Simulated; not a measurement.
```yaml
crystal:
  lattice:
    - [4.67529, 0.00000, 0.00000]
    - [-2.33764, 4.04892, 0.00000]
    - [0.00000, 0.00000, 7.66486]
  atoms:
    - { symbol: Cd, position: [0.00000, 0.00000, 0.00016] }
    - { symbol: Te, position: [0.00000, 0.00000, 0.37484] }
    - { symbol: Cd, position: [0.66667, 0.33333, 0.50016] }
    - { symbol: Te, position: [0.66667, 0.33333, 0.87484] }
```

Methods: PBE (plane waves to 420 eV, PAW); HSE06 (plane waves to 420 eV, PAW). Geometries and values that name no level are of the first. Spin–orbit coupling is left out; with elements this heavy it can move edges by tenths of an eV. Its k-point mesh 9×9×5, Fermi–Dirac width 0.01 eV. HSE06 ran on meshes of its own (6×6×3); its edges and gaps are taken over the mesh and over extra points off it, mostly where PBE has its edges.

Task: Which polytype is this, and how does it compare with the cubic form?

Result: CdTe 2H (hh), stacking AC, hexagonality 100 %, space group P6_3mc (in a form that need not be the stable one); +3.7 meV/atom against 3C, layer spacing over a = 0.8197 (ideal 0.8165), HSE06 gap 1.45 eV.
